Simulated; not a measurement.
# K2Te: strain along the normal

K2Te (antifluorite, Fm-3m, 44.138 Å³/atom and stress up to 0.01 GPa in the relaxed cell) under an equal strain ε in the (001) plane with the normal axis free, as in a coherent film. PBEsol in a plane-wave DFT program (PAW, default set), 420 eV, 7×7×7 Γ-centred mesh, Fermi-Dirac smearing 0.05 eV; ions are relaxed, or left where forces stay under 0.02 eV/Å, within the symmetry of each cell.

Here s stands for strain and y for normal strain.

| strain (%) | normal strain (%) |
|---|---|
| -1.50 | 1.22 |
| -1.00 | 0.82 |
| -0.50 | 0.42 |
| 0.00 | 0.00 |
| 0.50 | -0.36 |
| 1.00 | -0.73 |
| 1.50 | -1.10 |
| 3.00 | ? |

Fit y against s with a straight line, and predict the withheld value at s = 3.00.

Means: s 0, y 0.039. About the means, the sum of products is -5.4200 and the sum of squares of s is 7.0000; the slope is their ratio. Least squares gives y = 0.039 - 0.7743·s. Residuals (row less fit): 0.020, 0.007, -0.006, -0.039, -0.012, 0.005, 0.022; standard error 0.023 (degrees of freedom: 5). The largest residual, at s = 0, comes mostly from the small stress left in the reference cell, whose normal axis wasn't relaxed again as in the strained cells; much of the intercept has the same origin. The slope, -0.774 ± 0.009, is the elastic response of the normal axis, −2C12/C11 for this plane. At the withheld row, y = 0.039 - 0.7743 × 3.0 = -2.284%. The calculation gives -2.17%, 0.114% above the prediction (3.4 % of the range of y with the withheld row included). The row lies outside the fitted rows, so this is an extrapolation. From the scatter of the fitted rows alone, a prediction at this place has a standard error of 0.036%, so the miss is 3.2 times that.

A polynomial of degree 2 through the 12 other runs of the series gives -2.17 there, so most of the miss is curvature that the fit leaves out. The start is a measured cell from the literature; how it stands against other phases or cation orders wasn't checked. Spin-orbit coupling is left out, which can shift these values for the heavy elements here. Rows are the converged runs of the series near zero and its far end, less any whose ions stayed unrelaxed beside relaxed ones; series whose fitted rows scatter by over a few per cent of the range, as at a crossing or softening among them, aren't shown in this form. Most that stay on the fit to the last digits aren't either.
